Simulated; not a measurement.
**Cubic anti-perovskite Mn3GeN in a low-moment ferromagnetic state, pressure series**

The reference is Mn3GeN in the anti-perovskite structure (space group Pm-3m, No. 221; a = 3.716 Å; ferromagnetic, with only about 0.65 μB per Mn). The real compound is antiferromagnetic, and tetragonally distorted at room temperature, so these volumes and the stiffness belong to the model state, not to the measured phase.

Cell and atoms are relaxed at each pressure.

Method: DFT with PBEsol, PAW potentials and a 420 eV plane-wave cutoff, scalar-relativistic without spin-orbit coupling.

```json
[
 {"pressure (GPa)": "-2", "volume per atom (Å³/atom)": "10.342"},
 {"pressure (GPa)": "-1", "volume per atom (Å³/atom)": "10.302"},
 {"pressure (GPa)": "0", "volume per atom (Å³/atom)": "10.264"},
 {"pressure (GPa)": "0.7", "volume per atom (Å³/atom)": "10.237"},
 {"pressure (GPa)": "1.5", "volume per atom (Å³/atom)": "10.207"},
 {"pressure (GPa)": "3", "volume per atom (Å³/atom)": "?"},
 {"pressure (GPa)": "5", "volume per atom (Å³/atom)": "10.082"},
 {"pressure (GPa)": "7.5", "volume per atom (Å³/atom)": "9.997"},
 {"pressure (GPa)": "10", "volume per atom (Å³/atom)": "9.916"}
]
```

Question: Fit the third-order Birch–Murnaghan form P(V) = (3B₀/2)[(V₀/V)^(7/3) − (V₀/V)^(5/3)]·[1 + (3/4)(B₀′ − 4)((V₀/V)^(2/3) − 1)] (squares taken in P) to the rows shown and predict the withheld row.

Answer: Least squares on the printed values gives V₀ = 10.264 Å³/atom, B₀ = 268 GPa, B₀′ = 4.5; this predicts 10.152 Å³/atom, and the run gives 10.152 Å³/atom, in agreement.

The magnetic state is the one reached from the starting moments; the real material's order can differ, and small cells can't hold many antiferromagnetic ones. Load acts through the strain it causes; cell and atoms are relaxed under it. Whether these cells are dynamically stable was not tested. No other phases were tried under pressure.
